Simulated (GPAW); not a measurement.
# Convergence series on Mg6GaCu (Amm2, 8 atoms in the cell)

Mg₆GaCu has the orthorhombic space group Amm2 (No. 38), Pearson symbol oS16. Lattice parameters: a = 4.9040 Å, b = 6.1037 Å, c = 10.6279 Å, α = β = γ = 90.00°. Mg1 on 4d is surrounded by 8 Mg at 3.009–3.095 Å and 2 Ga at 3.009 Å and 2 Cu at 3.041–3.087 Å (anticuboctahedral). Mg2 on 2a is coordinated by 10 Mg at 3.018–3.083 Å and 2 Cu at 3.052 Å (anticuboctahedral). Mg3 on 4e has 8 Mg at 2.943–3.161 Å and 1 Ga at 2.962 Å and 1 Ga at 3.166 Å and 2 Cu at 2.973 Å (anticuboctahedral). Mg4 on 2b sees 10 Mg at 3.018–3.095 Å and 2 Ga at 3.052 Å (anticuboctahedral). Ga on 2b sees 10 Mg at 2.962–3.166 Å and 2 Cu at 3.018 Å (anticuboctahedral). Cu on 2a is surrounded by 10 Mg at 2.973–3.087 Å and 2 Ga at 3.018 Å (anticuboctahedral). (Neighbours: up to the widest gap in distance over summed covalent radii, below 1.35, at either atom.)
(The calculation used a cell of 8 atoms; values per cell refer to that cell.)

Level of theory: LDA (Perdew-Wang 92), GPAW PAW datasets LDA (gpaw-data 1.0.1) (plane waves; GPAW).

The starting cell comes from a database of computed structures (which also holds hypothetical and non-ambient phases and stackings), without a prior relaxation at this level. Spin polarisation is off. In the base run, with a pressure of about -3 GPa the cell is away from its equilibrium volume at this level.

Held fixed: mode = pw; ecut = 850 eV; xc = LDA; mesh shift (steps) = 0 0 0; occupations.name = marzari-vanderbilt; occupations.width = 0.2 eV; nbands = -14; convergence.density = 1e-05 e/electron; symmetry.symmorphic = false; symmetry.tolerance = 0.0005; maxiter = 100.

ΔF is the free energy per atom less that of the last row (9 8 8). With the Γ point alone (1 1 1) the wave functions are real and only one plane wave of each ±G pair is stored and counted, so the lower count in that row does not mean a smaller basis.

```json
[
 {"kpts": "1 1 1", "ΔF (meV/atom)": "61.9", "pressure (GPa)": "-4.12", "largest force (eV/Å)": "0.712", "k-points": "1", "plane waves": "4505"},
 {"kpts": "2 2 2", "ΔF (meV/atom)": "-14.6", "pressure (GPa)": "-2.79", "largest force (eV/Å)": "0.400", "k-points": "6", "plane waves": "9009"},
 {"kpts": "3 3 3", "ΔF (meV/atom)": "41.6", "pressure (GPa)": "-2.91", "largest force (eV/Å)": "0.136", "k-points": "8", "plane waves": "9009"},
 {"kpts": "4 4 4", "ΔF (meV/atom)": "-9.0", "pressure (GPa)": "-3.06", "largest force (eV/Å)": "0.148", "k-points": "21", "plane waves": "9009"},
 {"kpts": "5 4 4", "ΔF (meV/atom)": "-20.1", "pressure (GPa)": "-3.03", "largest force (eV/Å)": "0.148", "k-points": "21", "plane waves": "9009"},
 {"kpts": "7 6 6", "ΔF (meV/atom)": "-2.6", "pressure (GPa)": "-3.19", "largest force (eV/Å)": "0.124", "k-points": "52", "plane waves": "9009"},
 {"kpts": "8 7 7", "ΔF (meV/atom)": "-3.3", "pressure (GPa)": "-3.12", "largest force (eV/Å)": "0.120", "k-points": "80", "plane waves": "9009"},
 {"kpts": "9 8 8", "ΔF (meV/atom)": "0.00", "pressure (GPa)": "-3.07", "largest force (eV/Å)": "0.127", "k-points": "105", "plane waves": "9009"}
]
```
